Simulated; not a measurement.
ZnTe under load (space group I-4m2), the program with r2SCAN with spin-orbit coupling, rigid bands. Condition of this run: biaxial stress xx = yy = -1 GPa (compression positive) (the target of the relaxation). Band gap 1.41 eV, N_c = 9.31e17 cm⁻³ and N_v = 6.00e18 cm⁻³ at 300 K, conductivity masses along y (a = (0.00, 3.10, 3.01) Å; b = (3.10, 0.00, 3.01) Å; c = (3.10, 3.10, 0.00) Å) of 0.114 mₑ (electrons) and 0.511 mₑ (holes). Take k_BT = 0.02585 eV.

Task: What built-in voltage has an abrupt junction with N_A = 1e17 and N_D = 1e17 cm⁻³, all dopants ionised?

Result: V_bi = E_g/e − (k_BT/e) ln(N_c N_v/(N_A N_D)) = 1.41 − 0.02585 × 6.33 = 1.25 V, for the computed gap.

Task: Find the intrinsic carrier density and the intrinsic Fermi level.

Result: n_i = √(N_c N_v) exp(−E_g/2k_BT) = 2.36e18 × exp(−27.27) = 3.4e6 cm⁻³. The level lies (k_BT/2) ln(N_v/N_c) = 24 meV from mid-gap (positive towards the conduction band). Each 0.1 eV added to the gap lowers n_i by a factor of 6.9.

Task: A film of it is 5 nm thick, with its normal along the direction named. Estimate the confinement energies in an infinite well.

Result: ħ²π²/(2m t²) = 0.376 eV·nm²/(m/mₑ × t²) gives 132 meV for electrons and 29.4 meV for holes, so the gap would widen to about 1.57 eV. Finite barriers and nonparabolic bands lower this, and with several valleys or bands the heaviest mass along the normal sets the lowest level, not this average.

Rigid bands with the computed gap; masses take one relaxation time for all states.
